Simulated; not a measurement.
A structure of SnS2 on WS2 (WS2 trigonal-prismatic (1H); SnS2 octahedral (1T); layers strained to one cell) off equilibrium:

```yaml
crystal:
  lattice:
    - [6.31872, 0.00000, 0.00000]
    - [-3.15936, 5.47217, 0.00000]
    - [0.00000, 0.00000, 27.30000]
  atoms:
    - { symbol: S, position: [0.33333, 0.16667, 0.32967] }
    - { symbol: S, position: [0.33333, 0.66667, 0.32967] }
    - { symbol: S, position: [0.83333, 0.16667, 0.32967] }
    - { symbol: S, position: [0.83333, 0.66667, 0.32967] }
    - { symbol: W, position: [0.16667, 0.33333, 0.38718] }
    - { symbol: W, position: [0.16667, 0.83333, 0.38718] }
    - { symbol: W, position: [0.66667, 0.33333, 0.38718] }
    - { symbol: W, position: [0.66667, 0.83333, 0.38718] }
    - { symbol: S, position: [0.33333, 0.16667, 0.44469] }
    - { symbol: S, position: [0.33333, 0.66667, 0.44469] }
    - { symbol: S, position: [0.83333, 0.16667, 0.44469] }
    - { symbol: S, position: [0.83333, 0.66667, 0.44469] }
    - { symbol: S, position: [0.66667, 0.00000, 0.56190] }
    - { symbol: S, position: [0.00000, 0.66667, 0.56190] }
    - { symbol: S, position: [0.33333, 0.33333, 0.56190] }
    - { symbol: Sn, position: [0.33333, 0.00000, 0.61612] }
    - { symbol: Sn, position: [0.66667, 0.66667, 0.61612] }
    - { symbol: Sn, position: [0.00000, 0.33333, 0.61612] }
    - { symbol: S, position: [0.66667, 0.33333, 0.67033] }
    - { symbol: S, position: [0.00000, 0.00000, 0.67033] }
    - { symbol: S, position: [0.33333, 0.66667, 0.67033] }
```

These are PBE+D3(BJ) (plane waves to 420 eV, PAW) values and carry that method's errors. Spin–orbit coupling is left out. Its k-point mesh 6×6×1, Fermi–Dirac width 0.01 eV. A dipole correction is on.

Task: What forces act on the atoms (eV/Å, in the order given)?

Result: 
```json
[
 {"atom": "S1", "Fx": "0.003", "Fy": "-0.001", "Fz": "-0.121"},
 {"atom": "S2", "Fx": "0.000", "Fy": "0.000", "Fz": "-0.114"},
 {"atom": "S3", "Fx": "-0.001", "Fy": "0.003", "Fz": "-0.121"},
 {"atom": "S4", "Fx": "-0.002", "Fy": "-0.002", "Fz": "-0.121"},
 {"atom": "W5", "Fx": "0.012", "Fy": "-0.008", "Fz": "0.036"},
 {"atom": "W6", "Fx": "-0.013", "Fy": "-0.006", "Fz": "0.036"},
 {"atom": "W7", "Fx": "0.000", "Fy": "0.000", "Fz": "0.033"},
 {"atom": "W8", "Fx": "0.001", "Fy": "0.014", "Fz": "0.036"},
 {"atom": "S9", "Fx": "0.027", "Fy": "-0.066", "Fz": "0.039"},
 {"atom": "S10", "Fx": "0.000", "Fy": "0.000", "Fz": "0.171"},
 {"atom": "S11", "Fx": "0.043", "Fy": "0.056", "Fz": "0.039"},
 {"atom": "S12", "Fx": "-0.070", "Fy": "0.009", "Fz": "0.039"},
 {"atom": "S13", "Fx": "-0.023", "Fy": "-0.052", "Fz": "-0.075"},
 {"atom": "S14", "Fx": "0.057", "Fy": "0.007", "Fz": "-0.075"},
 {"atom": "S15", "Fx": "-0.034", "Fy": "0.046", "Fz": "-0.075"},
 {"atom": "Sn16", "Fx": "0.010", "Fy": "-0.021", "Fz": "-0.009"},
 {"atom": "Sn17", "Fx": "-0.023", "Fy": "0.002", "Fz": "-0.009"},
 {"atom": "Sn18", "Fx": "0.013", "Fy": "0.019", "Fz": "-0.009"},
 {"atom": "S19", "Fx": "0.000", "Fy": "0.000", "Fz": "0.083"},
 {"atom": "S20", "Fx": "0.000", "Fy": "0.000", "Fz": "0.091"},
 {"atom": "S21", "Fx": "0.000", "Fy": "0.000", "Fz": "0.128"}
]
```
